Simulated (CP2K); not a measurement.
CP2K run on a (111) slab of BaF2 (cut from a parent of space group no. 225; 6 atoms in the cell): self-consistent single point.

Method of the run: PBE, GPW, DZVP-MOLOPT-SR-GTH basis, GTH-PBE potentials (GTH_POTENTIALS) (CP2K 2026.2).

The change in words: vacuum of 5 angstrom (first run: 14 Å). Reference geometry:
```xyz
6
Lattice="4.3709 0.0000 0.0000 2.1855 3.7853 0.0000 0.0000 0.0000 19.3532" Properties=species:S:1:pos:R:3 pbc="T T T"
Ba     0.0000     0.0000     7.8922
Ba     2.1855     1.2618    11.4610
F      4.3709     2.5235     7.0000
F      2.1855     1.2618     8.7844
F      0.0000     0.0000    10.5688
F      4.3709     2.5235    12.3532
```

Reference input (self-consistent single point, DFT PBE, GPW, DZVP-MOLOPT-SR-GTH basis, GTH-PBE potentials (GTH_POTENTIALS)): CUTOFF = 550 Ry; REL_CUTOFF = 60 Ry; SMEAR/METHOD = FERMI_DIRAC; ELECTRONIC_TEMPERATURE = 116.05 K; KPOINTS/SCHEME = MONKHORST-PACK 3 3 1; XC_FUNCTIONAL = PBE; Ba/BASIS_SET = DZVP-MOLOPT-SR-GTH; Ba/POTENTIAL = GTH-PBE-q10; F/BASIS_SET = DZVP-MOLOPT-SR-GTH; F/POTENTIAL = GTH-PBE-q7; METHOD = GPW; EPS_DEFAULT = 1e-10. This run's input differs from it in these lines:

```diff
@@ -64,3 +64,3 @@
       B 2.18545500 3.78531900 0.00000000
-      C 0.00000000 0.00000000 19.35318500
+      C 0.00000000 0.00000000 10.35316800
       PERIODIC XYZ
@@ -69,8 +69,8 @@
       SCALED
-      Ba       0.00000000     0.00000000     0.40779800
-      Ba       0.33333300     0.33333300     0.59220200
-      F        0.66666700     0.66666700     0.36169800
-      F        0.33333300     0.33333300     0.45389900
-      F        0.00000000     0.00000000     0.54610100
-      F        0.66666700     0.66666700     0.63830200
+      Ba       0.00000000     0.00000000     0.32764700
+      Ba       0.33333300     0.33333300     0.67235300
+      F        0.66666700     0.66666700     0.24147200
+      F        0.33333300     0.33333300     0.41382300
+      F        0.00000000     0.00000000     0.58617700
+      F        0.66666700     0.66666700     0.75852800
     &END COORD
```

Log, with long lists cut:

```
 SCF WAVEFUNCTION OPTIMIZATION

  Step     Update method      Time    Convergence         Total energy    Change
     1 NoMix/Diag. 0.30E+00      -     2.10070701      -148.2809128175 -1.48E+02
     2 Broy./Diag. 0.30E+00      -     0.08885246      -142.1250406280  6.16E+00
     3 Broy./Diag. 0.30E+00      -     0.02847527      -147.3630502694 -5.24E+00
     4 Broy./Diag. 0.30E+00      -     0.00916947      -148.2012950855 -8.38E-01
     5 Broy./Diag. 0.30E+00      -     0.00921581      -147.9415583295  2.60E-01
     6 Broy./Diag. 0.30E+00      -     0.00512668      -148.4128887761 -4.71E-01
   [... 6 lines left out ...]
    13 Broy./Diag. 0.30E+00      -     0.00000512      -148.4334909181  2.33E-04
    14 Broy./Diag. 0.30E+00      -     0.00000146      -148.4336042059 -1.13E-04
    15 Broy./Diag. 0.30E+00      -     0.00000086      -148.4335901106  1.41E-05
    16 Broy./Diag. 0.30E+00      -     0.00000008      -148.4335899577  1.53E-07
  *** SCF run converged in    16 steps ***

  Overlap energy of the core charge distribution:               0.00000000000000
  Self energy of the core charge distribution:               -361.72928339829514
  Core Hamiltonian energy:                                     93.07718033295046
  Hartree energy:                                             146.61978341646298
  Exchange-correlation energy:                                -26.40127030882774
  Electronic entropic energy:                                  -0.00000000000000
  Fermi energy:                                                 0.00890101717321

  Total energy:                                              -148.43358995770947
  Total energy (extrapolated to T->0):                       -148.43358995770947

                     Mulliken Population Analysis

   [... lines left out ...]

 STRESS| Analytical stress tensor [bar]
 STRESS|                        x                   y                   z
 STRESS|      x        3.68098482106E+03   7.43626734365E+01   3.66918952649E+00
 STRESS|      y        7.43626734365E+01   3.59512230529E+03   2.11877005761E+00
 STRESS|      z        3.66918952649E+00   2.11877005761E+00   7.28036129941E+03
 STRESS| 1/3 Trace                                             4.85215614192E+03
```

The run converged in 16 iterations. Against the reference run the free energy stays essentially unchanged (within 1 meV/atom) and the gap on the mesh goes from 6.398 to 5.923 eV. The largest force reads 0.417 eV/Å in the reference run and 0.411 eV/Å here, but on different atoms: an inner F there, a Ba here. The forces on the two inner F atoms fall from about 0.4 to about 0.1 eV/Å, which may come from the atoms' places on the real-space grid rather than from the vacuum, so the near-equal maxima don't show converged forces.

The starting cell has typed, rounded lattice constants, without a prior relaxation at this level. The slab is cut from that crystal, and its faces are unrelaxed. Its lattice was rescaled by up to half a per cent. Spin polarisation is off, though cut faces can carry moments; a gap of a slab can lie between surface states. Values carry the incompleteness of an atom-centred basis.

Cost on one core of a shared machine: roughly 30 s.
